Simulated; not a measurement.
Consider Bi₂Te₃ in the Bi2Te3 type structure (space group R-3m, No. 166).

```xyz
5
Lattice="2.1978 1.2689 10.4630 -2.1978 1.2689 10.4630 0.0000 -2.5378 10.4630" Properties=species:S:1:pos:R:3 pbc="T T T"
Bi     0.0000     0.0000    12.5036
Bi     0.0000     0.0000    18.8852
Te     0.0000     0.0000     0.0000
Te     0.0000     0.0000     6.7096
Te     0.0000     0.0000    24.6792
```

Level of theory: r2SCAN+rVV10, PAW, 500 eV (no SOC), earlier PAW set.

One change was made to it. Results:

```json
[
 {"quantity": "band gap", "base": "0.68 eV", "after": "zero"},
 {"quantity": "shortest interatomic distance", "base": "3.062 Å", "after": "3.062 Å"},
 {"quantity": "density", "base": "7.60 g/cm³", "after": "8.45 g/cm³"}
]
```

Question: Which change produced these results?
A) Te → Sn
B) Bi → As
C) Te → In

Answer: A, Te → Sn. For comparison, the shortest interatomic distance in the other runs: Te → In gives 3.079 Å; Bi → As gives 2.828 Å.

With Bi and Te present, leaving out spin-orbit coupling can change the band edges. Stability against distortions was not tested. As relaxed here, Sn3Bi2 and In3Bi2 are hypothetical phases, while As₂Te₃ is known in this structure as its β phase.
